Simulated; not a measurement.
The starting structures come from a database of crystals and need not be the phases stable at ambient conditions.

 Where the default PAW files enter, the runs use the earlier of the program's two default sets.

Data:

```yaml
crystal:
  lattice:
    - [3.38795, 0.00000, 0.00000]
    - [0.00000, 5.63274, 0.00000]
    - [0.00000, 0.00000, 6.58922]
  atoms:
    - { symbol: Zr, position: [0.75000, 0.75154, 0.10842] }
    - { symbol: Zr, position: [0.25000, 0.24846, 0.89158] }
    - { symbol: Zr, position: [0.25000, 0.74846, 0.60842] }
    - { symbol: Zr, position: [0.75000, 0.25154, 0.39158] }
    - { symbol: O, position: [0.25000, 0.97802, 0.34076] }
    - { symbol: O, position: [0.75000, 0.02198, 0.65924] }
    - { symbol: O, position: [0.75000, 0.52198, 0.84076] }
    - { symbol: O, position: [0.25000, 0.47802, 0.15924] }
    - { symbol: O, position: [0.25000, 0.86074, 0.92350] }
    - { symbol: O, position: [0.75000, 0.13926, 0.07650] }
    - { symbol: O, position: [0.75000, 0.63926, 0.42350] }
    - { symbol: O, position: [0.25000, 0.36074, 0.57650] }
```

Space group of this cell: Pnma. The cell is taken as given; by r2SCAN its mean pressure is -9.1 GPa.

Calculation: r2SCAN (plane waves, PAW).

The current runs along the normal of the first two printed vectors; no spin-orbit coupling. Scaled by the factor s: both lengths across the current (ions clamped). Meshes 10×6×6 and 10×6 across the current in all rows.

```csv
s,mean pressure (GPa),band gap (eV)
0.98,1.5,?
1.00,-9.1,3.37
1.02,-17.7,3.28
```

Q: Take the slope of the band gap against ln s from the two given rows, extrapolate to s = 0.98, and say what the run there gives.

A: Slope = (3.28 − 3.37) / ln 1.02 = -4.54 eV. The line gives 3.37 + (-4.54) × ln 0.98 = 3.46 eV. The run gives 3.45 eV, 0.01 eV under the line.
